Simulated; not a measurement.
Base system: Pd in the fcc (Cu type) structure (space group Fm-3m, No. 225; relaxed with 0.1 eV smearing).

```yaml
crystal:
  lattice:
    - [0.00000, 1.97275, 1.97275]
    - [1.97275, 0.00000, 1.97275]
    - [1.97275, 1.97275, 0.00000]
  atoms:
    - { symbol: Pd, position: [0.00000, 0.00000, 0.00000] }
```

Cartesian axes are those of the cell as printed.

Computed with PBE (PAW, no SOC).

Strains are applied to the cell and any free atomic positions relax.

One change was made to it. Results:

```csv
quantity,base,after
energy relative to the base (free energy F),0 meV/atom,+1.0 meV/atom
shortest interatomic distance,279.0 pm,277.6 pm
"pressure (mean of the normal stresses, compression positive)",0.0 GPa,1.7 GPa
```

Q: What was done to the base?
(A) uniaxial strain ε_zz = +2.50 %
(B) uniaxial strain ε_zz = −1.00 %
(C) uniaxial strain ε_zz = +1.50 %
(D) uniaxial strain ε_zz = −0.50 %
(E) uniaxial strain ε_zz = −3.00 %

A: B, uniaxial strain ε_zz = −1.00 %. For comparison, the pressure in the other runs: uniaxial strain ε_zz = +2.50 % gives -3.8 GPa; uniaxial strain ε_zz = −3.00 % gives 5.6 GPa; uniaxial strain ε_zz = −0.50 % gives 0.8 GPa; uniaxial strain ε_zz = +1.50 % gives -2.4 GPa.

No phonon test of stability was made. All final runs are without spin polarisation. Pd lies near a magnetic instability that expansion can trigger; it was not tested.
